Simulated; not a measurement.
Relaxation of the outer planes of the (110) surface of NiAl in its 1x1 cell (cut with top plane Al + Ni, bottom plane Al + Ni), outermost plane spacing 2.05 Å in the ideal cut.

All values below come from PBE (plane waves to 420 eV, PAW).

Model: 10-atom slab, Al5Ni5, 8.2 Å thick at the start (thin: gaps and levels are the slab's own), 13x9x1 mesh, Fermi-Dirac 0.1 eV, dipole correction, all atoms relaxed; symmetry of the start imposed; no spin (magnetic order not tried), no spin-orbit, no U.

```tsv
plane	atoms	bulk spacing to the next (Å)	relaxed spacing (Å)	change (%)	rumpling (Å)
1	Ni + Al	2.045	2.045	0.0	0.17 (Al outermost)
```
